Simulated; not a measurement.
Consider the formation energy of CaC2 (I4/mmm) from the elements. Reaction: 2 C (graphite) + Ca (fcc) → CaC2 (I4/mmm). The sign is products less reactants. The value is per atom of the solid.

CaC2 (I4/mmm), 3 atoms in the cell; this is a cell whose start was taken from, or built on, an entry of a structure database, and that this text hasn't matched to a measured one, k-point mesh 10×10×10 on the run's own vectors.
```
CELL_PARAMETERS angstrom
      3.83846     0.00000     0.00000
      0.00000     3.83846     0.00000
     -1.91923    -1.91923     3.17712
ATOMIC_POSITIONS crystal
  Ca 0.00000 0.00000 0.00000
  C  0.59907 0.59907 0.19814
  C  0.40093 0.40093 0.80186
```

C (graphite, P6₃/mmc), 4 atoms in the cell, k-point mesh 18×18×6 on the run's own vectors. Conventional cell: a = b = 2.4650 Å, c = 6.7419 Å, α = β = 90.00°, γ = 120.00°.

Ca (fcc, Fm-3m), 1 atom in the cell, k-point mesh 18×18×18 on the run's own vectors. Conventional cell: a = 5.4370 Å, b = 5.4370 Å, c = 5.4370 Å, α = 90.00°, β = 90.00°, γ = 90.00°.

All numbers come from an electronic-structure code, plane waves with PAW, the program's default PAW set, cutoff 420 eV, 500 eV for r2SCAN. The structures are at rest with PBE+D3(BJ); other levels are single points on them. Neutral cells; Fermi-Dirac smearing of at most 0.10 eV in the solids, energies taken to zero width. The lattices are those relaxed with PBE+D3(BJ), so at other levels the solids can be strained, which adds to the spread. A dispersion term (D3(BJ), or D4 for r2SCAN) was computed beside these levels and is taken off wherever the name lacks it. Static lattices, no vibrational contributions.

Levels: LDA, r2SCAN, r2SCAN+D4.

Q: Is the change downhill or uphill at each level?

A: uphill: LDA (0.08); downhill: r2SCAN (-0.14), r2SCAN+D4 (-0.14) (values in eV/atom; within 0.02 eV/atom of zero counts as too close to call). The levels shown span 0.22 eV/atom, from r2SCAN (-0.14) to LDA (0.08). They disagree on the sign.
